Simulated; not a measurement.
Worked example: self-consistent single point of Ti2InC (P6_3/mmc, 8 atoms in the cell) in the unnamed code.

Level of theory: LDA (PW92) with spin-orbit coupling, PAW files made with PBE (plane waves; the unnamed code).

```
CELL_PARAMETERS angstrom
      3.10423     0.00000     0.00000
     -1.55212     2.68835     0.00000
      0.00000     0.00000    13.98921
ATOMIC_POSITIONS crystal
  Ti 0.66667 0.33333 0.57876
  Ti 0.33333 0.66667 0.42124
  Ti 0.33333 0.66667 0.07876
  Ti 0.66667 0.33333 0.92124
  In 0.66667 0.33333 0.25000
  In 0.33333 0.66667 0.75000
  C  0.00000 0.00000 0.50000
  C  0.00000 0.00000 0.00000
```

Reference input (self-consistent single point, DFT, LDA (PW92), plane waves, PAW files made with PBE): basis.ecutwfc = 420 eV; kpoints.mp_grid.grid = 8 8 2; hamiltonian.xc = lda; hamiltonian.pseudopotentials = {kind: paw} (an earlier, softer set of the program's PAW files); scf.occupations.method = gaussian; scf.occupations.width = 0.1 eV. This run's input differs from it in these lines:

Unnamed-code input:
```diff
@@ -24,3 +24,6 @@
     paw: { folder: ./paw }
-    kind: paw
+    kind: paw_fr
+magnetization:
+  noncollinear: true
+  spin_orbit: true
 scf:
```

The program printed (abridged):

```
SCF iter   1: F=—  HF=-21216.190114 eV  |F-HF|=—  |Δ(HF+E_count)|=         —  Δρ=8.38e-2  dr2=2.09e1  dr2_m=0.00e0 (ungated)  ethr=3.10e-3  |M|=0.00e0 ∫|m|=0.00e0 μB  |m|>n=0.0e0 m-floor=0.0e0 τ_xc=0.0e0  β_m=0.30  ⟨swp⟩=4.8  Hψ=4202  notcnv=0
all-band conjugate gradients solve this SCF's bands
preconditioner: auto → Resta (q_TF=auto, 2.572 Å⁻¹)
   [... lines left out ...]
SCF iter   8: F=—  HF=-21211.840827 eV  |F-HF|=—  |Δ(HF+E_count)|=   9.45e-5  Δρ=1.87e-5  dr2=4.96e-7  dr2_m=0.00e0 (ungated)  ethr=1.30e-8  |M|=0.00e0 ∫|m|=0.00e0 μB  |m|>n=0.0e0 m-floor=0.0e0 τ_xc=0.0e0  β_m=0.91  ⟨swp⟩=2.9  Hψ=1704  notcnv=0  defer=202
SCF iter   9: F=-21211.840827 eV  HF=-21211.840827 eV  |F-HF|=8.59e-9  |Δ(HF+E_count)|=   1.65e-7  Δρ=4.62e-6  dr2=2.40e-8  dr2_m=0.00e0 (ungated)  ethr=1.22e-10  |M|=0.00e0 ∫|m|=0.00e0 μB  |m|>n=0.0e0 m-floor=0.0e0 τ_xc=0.0e0  ⟨swp⟩=11.2  Hψ=4504  notcnv=0
SCF 1 converged in 9 iterations: F = -21211.840827 eV  dr2 = 2.40e-8
Magnetization: |M| = 0.0000 μB,  M = (+0.0000, +0.0000, +0.0000) μB
Absolute magnetization: 0.0000 μB (∫|m|)
  site 0: m = (+0.0000, +0.0000, +0.0000) μB, |m| = 0.0000 μB  (R = 0.87 Å)
  site 1: m = (+0.0000, +0.0000, +0.0000) μB, |m| = 0.0000 μB  (R = 0.87 Å)
  site 2: m = (+0.0000, +0.0000, +0.0000) μB, |m| = 0.0000 μB  (R = 0.87 Å)
  site 3: m = (+0.0000, +0.0000, +0.0000) μB, |m| = 0.0000 μB  (R = 0.87 Å)
  site 4: m = (+0.0000, +0.0000, +0.0000) μB, |m| = 0.0000 μB  (R = 1.23 Å)
  site 5: m = (+0.0000, +0.0000, +0.0000) μB, |m| = 0.0000 μB  (R = 1.23 Å)
  site 6: m = (+0.0000, +0.0000, +0.0000) μB, |m| = 0.0000 μB  (R = 0.87 Å)
  site 7: m = (+0.0000, +0.0000, +0.0000) μB, |m| = 0.0000 μB  (R = 0.87 Å)
Free energy (F): -21211.840827 eV
   [... lines left out ...]
Fermi energy:    13.455365 eV
   [... lines left out ...]
  atom   8  C      0.00000000    -0.00000000     0.00000000
--- Stress (GPa, compression-positive) ---
       -3.640621       0.000000       0.000000
        0.000000      -3.640621       0.000000
        0.000000       0.000000      -3.687389
  P = ⅓ Tr σ = -3.6562 GPa (-36.562 kbar)
  The stress holds the Pulay correction. Without it, at fixed plane waves, as pw.x and ABINIT print it: P = -3.7619 GPa
```

The run converged in 9 iterations. Against the reference run the pressure moves little (-3.60 to -3.66 GPa) and the largest force moves little (0.212 to 0.206 eV/Å).

The starting cell comes from a database of computed structures (which also holds hypothetical and non-ambient phases and stackings), without a prior relaxation at this level. Its lattice was rescaled by a random factor within 2.5 % of one. With a pressure of about -4 GPa the cell is away from its equilibrium volume at this level. The unnamed code's pressure includes its estimate of the finite-basis (Pulay) stress.

Cost on one core of a shared machine: roughly 80 s.
